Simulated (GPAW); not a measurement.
**Short convergence ladders for C (P6_3/mmc, 4 atoms in the cell)**

```
CELL_PARAMETERS angstrom
      1.23369    -2.13681     0.00000
      1.23369     2.13681     0.00000
      0.00000     0.00000     6.73013
ATOMIC_POSITIONS crystal
  C  0.00000 0.00000 0.25000
  C  0.00000 0.00000 0.75000
  C  0.33333 0.66667 0.25000
  C  0.66667 0.33333 0.75000
```

Base method: PBEsol, GPAW PAW datasets PBEsol (made by gpaw-setup) (plane waves; GPAW).

Base settings: mode = pw; ecut = 950 eV; xc = PBEsol; kpts = 7 7 3; mesh shift (steps) = 0 0 0; occupations.name = methfessel-paxton; occupations.width = 0.1 eV; occupations.order = 0; nbands = -12; convergence.density = 1e-05 e/electron.

The count of work is k-points × plane waves × bands × iterations; it is no time. Core times come from one kind of shared machine, to one figure; runs under 30 s give none.

**The force threshold of a relaxation**

On C (P3m1, 4 atoms in the cell): one atom moved by 0.15 angstrom.

In this ladder: optimizer = LBFGS.

The mesh stays at the base's, so the ladder's end is converged at best in this setting alone.

Only quantities that move along the ladder and can be compared are tabulated.

```tsv
fmax	free energy less the last step's (meV/atom)	largest force left (eV/Å)	relaxation steps	core time / last (rough)
0.2 eV/Å	0.40	0.0278	2	0.4
0.1 eV/Å	0.40	0.0278	2	0.5
0.05 eV/Å	0.40	0.0278	2	0.5
0.03 eV/Å	0.40	0.0278	2	0.4
0.02 eV/Å	0.00	0.0058	8	0.9
0.01 eV/Å	0.00	0.0058	8	0.9
0.005 eV/Å	0.00	0.0025	9	1.0
0.002 eV/Å	0.00	0.0005	10	0.9
0.001 eV/Å	0.00	0.0005	10	1
```

Coarsest fmax that holds the largest force left within 0.01 eV/Å of the last step, with all finer ones: 0.02 eV/Å; the step before is off by 0.027 eV/Å.

Coarsest fmax that holds the free energy within 0.05 meV/atom of the last step, with all finer ones: 0.02 eV/Å; the step before is off by 0.40 meV/atom.

Two neighbours can agree and both be off: 0.2 eV/Å and 0.1 eV/Å differ by 0.00 meV/atom in the free energy, yet lie about 0.40 meV/atom from the last step.

**The size of the supercell around a displaced atom**

On C (P6_3/mmc, 4 atoms in the cell), and larger cells.

In this ladder: nbands = -8; convergence.bands = -6.

Steps: 1 x 1 x 1 supercell, one C atom moved by 0.02 angstrom along z; then 2 x 1 x 1, 2 x 2 x 1 and 2 x 2 x 2 supercells with the same displacement. The meshes are 7 7 3, 4 7 3, 4 4 3 and 4 4 2, so thinned only roughly in proportion. The last step doubles the cell only across the layers: the ladder doesn't test in-plane sizes past 2 x 2.

Only quantities that move along the ladder and can be compared are tabulated.

```tsv
atoms	largest change of a force by the displacement (eV/Å)	count of work / last	core time / last (rough)
4	0.3374	0.073	0.08
8	0.3069	0.54	0.4
16	0.2924	0.34	0.3
32	0.2926	1.0	1
```

Smallest size that holds the largest change of a force by the displacement within 0.005 eV/Å of the last step, with all finer ones: 16, at 0.34 of the last step's count of work and about 0.3 of the last step's time; the step before is off by 0.014 eV/Å.

On the base run: the starting cell has typed, rounded lattice constants, without a prior relaxation at this level. Its lattice was rescaled by up to half a per cent.
